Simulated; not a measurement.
# Li on the 1x1 (111) surface of fcc Au (the real clean face reconstructs), one in a 1x1 cell, started at the site 'top Au'

Calculation: PBE (plane waves to 420 eV, PAW).

Model: 5-atom slab, 7.2 Å thick at the start under the adsorbate (thin: gaps and levels are the slab's own), 12x12x1 mesh, Fermi-Dirac 0.1 eV, dipole correction, 2 atoms held, the rest relaxed; held to the start's symmetry, so lower structures may exist; no spin, no spin-orbit, no U, no dispersion correction. At the end it is bonded to Au. In PBE this state lies 0.43 eV over the lowest of the starts that converged ('hollow Au-Au-Au over Au at depth 4.8 Å').

```json
{
 "adsorption energy against an atom of bcc Li": "-0.14 eV",
 "work_function_of_the_top_face": "3.94 eV",
 "change_of_the_work_function": "-1.18 eV",
 "change_of_the_step_from_the_bottom_to_the_top_vacuum_level_against_the_clean_slab": "-1.25 eV",
 "energy_released_by_relaxation": "0.049 eV",
 "height of the binding atom over the mean of the host atoms within 0.3 Å of the top one": "2.464 Å",
 "nearest_host_atom_of_the_binding_atom": "Au at 2.46 Å",
 "largest_move_of_a_host_atom": "0.05 Å",
 "cost": "roughly 50 core-seconds"
}
```

A negative adsorption energy means that the adsorbate is more stable on the surface than in its reference.
